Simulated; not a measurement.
Consider the strain energy of SnO, cell A over cell B. The value is E(A) − E(B), in meV per atom.

A: SnO (P4/nmm), 4 atoms in the cell, strained: lattice held at the given values; metallic (partly filled levels) with PBE, k-point mesh 8×8×6 on the run's own vectors.
```xyz
4
Lattice="3.8000 0.0000 0.0000 0.0000 3.8000 0.0000 0.0000 0.0000 5.0300" Properties=species:S:1:pos:R:3 pbc="T T T"
Sn     0.0000     1.9000     1.1791
Sn     1.9000     0.0000     3.8509
O      1.9000     1.9000     0.0000
O      0.0000     0.0000     0.0000
```

B: SnO (P4/nmm), 4 atoms in the cell, strained: lattice held at the given values; metallic (partly filled levels) with PBE, k-point mesh 8×8×6 on the run's own vectors.
```
SnO
1.0
    3.80000     0.00000     0.00000
    0.00000     3.80000     0.00000
    0.00000     0.00000     4.84000
Sn O
2 2
Direct
  0.00000   0.50000   0.24234
  0.50000   0.00000   0.75766
  0.50000   0.50000   0.00000
  0.00000   0.00000   0.00000
```

Plane-wave PAW calculations with the program, its PAW set soft_1, cutoff 420 eV, 500 eV for r2SCAN. The structures are at rest with PBE+D3(BJ), within the held lattices; other levels are single points on them. HSE06 runs on coarser k-point meshes, mended by the PBE difference between the two meshes. Neutral cells; Fermi-Dirac smearing of at most 0.05 eV in the solids, energies taken to zero width. The lattices are those relaxed with PBE+D3(BJ) or held as stated, so at other levels the solids can be strained, which adds to the spread. A dispersion term (D3(BJ), or D4 for r2SCAN) was computed beside these levels and is taken off wherever the name lacks it. No zero-point or thermal terms. Spin-orbit coupling is left out. The state moves with the level: A is free of partly filled levels with HSE06 but metallic or partly filled with PBE.

What is the computed value (HSE06)?

-3 meV/atom for A less B, too close to call.

How does the value move with the functional?


| Level | value (meV/atom) | less HSE06 |
|---|---|---|
| PBE | -5 | -2 |
| PBE+D3(BJ) | 4 | 7 |
| r2SCAN | 0 | 3 |
| r2SCAN+D4 | 3 | 6 |

The levels span 9 meV/atom, from PBE (-5) to PBE+D3(BJ) (4).
